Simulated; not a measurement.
Start of a relaxation of (GaP)5/(GaAs)1 wurtzite (10-10) superlattice on GaAs (GaP and GaAs held in this type, which need not be the stable form):

```
CELL_PARAMETERS angstrom
      4.05029     0.00000     0.00000
      0.00000     6.67414     0.00000
      0.00000     0.00000    19.78703
ATOMIC_POSITIONS crystal
  Ga 0.00000 0.00000 0.00000
  P  0.00000 0.37600 0.00000
  Ga 0.50000 0.50000 0.05485
  P  0.50000 0.87600 0.05485
  Ga 0.50000 0.00000 0.16456
  P  0.50000 0.37600 0.16456
  Ga 0.00000 0.50000 0.21941
  P  0.00000 0.87600 0.21941
  Ga 0.00000 0.00000 0.32912
  P  0.00000 0.37600 0.32912
  Ga 0.50000 0.50000 0.38397
  P  0.50000 0.87600 0.38397
  Ga 0.50000 0.00000 0.49368
  P  0.50000 0.37600 0.49368
  Ga 0.00000 0.50000 0.54853
  P  0.00000 0.87600 0.54853
  Ga 0.00000 0.00000 0.65824
  P  0.00000 0.37600 0.65824
  Ga 0.50000 0.50000 0.71309
  P  0.50000 0.87600 0.71309
  Ga 0.50000 0.00000 0.82701
  As 0.50000 0.37600 0.82701
  Ga 0.00000 0.50000 0.88608
  As 0.00000 0.87600 0.88608
```

Calculation: PBE (plane waves to 420 eV, PAW). Scalar-relativistic, without spin–orbit coupling. Its k-point mesh 8×5×2, Fermi–Dirac width 0.01 eV.

Held fixed: cell quantities a, b, angles; free forces relaxed under 0.02 eV/Å.

What does it relax into, and how much energy is released?

The energy falls by 0.222 eV, and the end has space group Pmn2_1, which the start had and the run cannot lower.

```
CELL_PARAMETERS angstrom
      4.05029     0.00000     0.00000
      0.00000     6.67414     0.00000
      0.00000     0.00000    19.98260
ATOMIC_POSITIONS crystal
  Ga 0.00000 0.00580 0.99994
  P  0.00000 0.37441 0.00111
  Ga 0.50000 0.50372 0.05399
  P  0.50000 0.87498 0.05219
  Ga 0.50000 0.00311 0.16408
  P  0.50000 0.37497 0.16595
  Ga 0.00000 0.50328 0.21908
  P  0.00000 0.87494 0.21712
  Ga 0.00000 0.00327 0.32901
  P  0.00000 0.37501 0.33102
  Ga 0.50000 0.50327 0.38408
  P  0.50000 0.87501 0.38207
  Ga 0.50000 0.00328 0.49401
  P  0.50000 0.37494 0.49597
  Ga 0.00000 0.50311 0.54901
  P  0.00000 0.87497 0.54714
  Ga 0.00000 0.00372 0.65910
  P  0.00000 0.37498 0.66090
  Ga 0.50000 0.50580 0.71315
  P  0.50000 0.87441 0.71197
  Ga 0.50000 0.99277 0.82486
  As 0.50000 0.36973 0.82901
  Ga 0.00000 0.49277 0.88823
  As 0.00000 0.86973 0.88408
```
